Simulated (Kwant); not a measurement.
Model: Hückel tight-binding model, one pz orbital an atom, one spin, coherent transport at 0 K (Kwant). Conductance is in e²/h.

Model system: π system c1ccc2c(c1)c1ccccc1c1ccccc21 between two chain leads. The π system is taken as planar. Atoms are numbered from 0 in the order of the SMILES. Site energies (eV, carbon 0): [0.0, 0.0, 0.0, 0.0, 0.0, 0.0, 0.0, 0.0, 0.0, 0.0, 0.0, 0.0, 0.0, 0.0, 0.0, 0.0, 0.0, 0.0]. Bonds (i, j, β in eV): (0,1,-3) (1,2,-3) (2,3,-3) (3,4,-3) (4,5,-3) (4,6,-3) (6,7,-3) (7,8,-3) (8,9,-3) (9,10,-3) (10,11,-3) (11,12,-3) (12,13,-3) (13,14,-3) (14,15,-3) (15,16,-3) (16,17,-3) (5,0,-3) (11,6,-3) (17,12,-3) (17,3,-3). Leads: chains of hopping −4.5 eV, joined by −0.9 eV to atoms 2 and 7.

Site energies and bond integrals are typed Hückel values.

Sweep values stay those of the base run.

One input was changed, with this effect: transmission at E = 0 < 1e-12 → 0.00018.

Task: Which change was it?
(A) contacts moved from atoms [2, 7] to [2, 5]
(B) contacts moved from atoms [2, 7] to [0, 5]
(C) contacts moved from atoms [2, 7] to [0, 13]
(D) contacts moved from atoms [2, 7] to [0, 8]
(E) contacts moved from atoms [2, 7] to [0, 2]
(F) contacts moved from atoms [2, 7] to [0, 9]

Result: D, contacts moved from atoms [2, 7] to [0, 8]
